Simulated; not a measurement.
(Ge)1/(GaAs)5 zinc blende (110) superlattice on Ge (the substrate's cell is 0.3 % off cubic on its mesh, so the two in-plane strains differ)

A (110) superlattice of 1 layers of Ge and 5 of GaAs (both in the zinc blende type), in-plane lattice that of Ge; the cell holds Ge2Ga5As5; the substrate's cell, relaxed on its own mesh, departs from cubic by 0.3 %.

The numbers are results of PBE (plane waves to 420 eV, PAW), not measurements. Spin–orbit coupling is left out; PBE gaps are too small against experiment. The superlattice's gap is an upper limit for this level: the band edges were sought only at the sampled k-points, and between them the gap may be smaller or closed. Its k-point mesh 8×6×3, Fermi–Dirac width 0.01 eV.

```
Quantity                                                                                           Value
-----------------------------------------------------------------------  -------------------------------
period                                                                                           12.22 Å
in-plane lattice vector                                                                          4.078 Å
strain of bulk GaAs held on this lattice, in plane and along the normal  +0.37 and +0.09 %, then -0.12 %
PBE gap of the superlattice over the mesh and listed points off it                               0.05 eV
```

```yaml
crystal:
  lattice:
    - [4.07765, 0.00000, 0.00000]
    - [0.00000, 5.75065, 0.00000]
    - [0.00000, 0.00000, 12.21577]
  atoms:
    - { symbol: Ge, position: [0.00000, 0.99751, 0.00000] }
    - { symbol: Ge, position: [0.50000, 0.24433, 0.00000] }
    - { symbol: Ga, position: [0.50000, 0.49314, 0.16479] }
    - { symbol: As, position: [0.00000, 0.74665, 0.16765] }
    - { symbol: Ga, position: [0.00000, 0.00596, 0.33330] }
    - { symbol: As, position: [0.50000, 0.25484, 0.33440] }
    - { symbol: Ga, position: [0.50000, 0.50380, 0.50000] }
    - { symbol: As, position: [0.00000, 0.75317, 0.50000] }
    - { symbol: Ga, position: [0.00000, 0.00596, 0.66670] }
    - { symbol: As, position: [0.50000, 0.25484, 0.66560] }
    - { symbol: Ga, position: [0.50000, 0.49314, 0.83521] }
    - { symbol: As, position: [0.00000, 0.74665, 0.83235] }
```
